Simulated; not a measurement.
Amorphous Ti16O32, 48 atoms at 3.48 g/cm³, one PBE-relaxed geometry, zone centre. Methods: PBE, scalar-relativistic without spin-orbit coupling; r2SCAN, scalar-relativistic without spin-orbit coupling; HSE06, scalar-relativistic without spin-orbit coupling. Plane waves to 420 eV (r2SCAN 500 eV); exact exchange is cut at the cell's faces. All rungs ran without spin polarisation.

Preparation: random packing, a CHGNet melt and quench, and a DFT relaxation. O atoms were pushed apart under 1.9 Å during the dynamics, to hinder bonds among them. The hot cell started wider than the set density and was brought back towards it in steps. It is the lowest in DFT energy of 2 quenches. It is a model cell: composition and starting density were chosen by hand, and all elements were melted together. No dispersion term was used. Its density started from a set value of 3.76 and ended at 3.48 g/cm³. The quench (nominally 240 K/ps over its main leg) was far faster than any real one, so the model tends to hold more defects than a real film. A cell of this size samples the disorder only roughly. The volume was free in the relaxation, at fixed shape. Stress components on the final sampling reach 2.5 GPa.

The relaxation ran on one k-point at (1/4, 1/4, 1/4). At PBE the gap is 2.61 eV on a 2×2×2 Γ-centred mesh, and the spacing at the zone centre alone 2.72 eV.

Question: What zone-centre spacing does r2SCAN give, roughly?

Answer: 3.07 eV (+0.35 eV against PBE).

Question: What zone-centre spacing does HSE06 give, roughly?

Answer: 4.25 eV (+1.53 eV against PBE).

The highest filled and the lowest empty state spread over these numbers of atoms (participation numbers): PBE: 9.9 and 14.7; r2SCAN: 9.4 and 13.2; HSE06: 9.3 and 15.2.
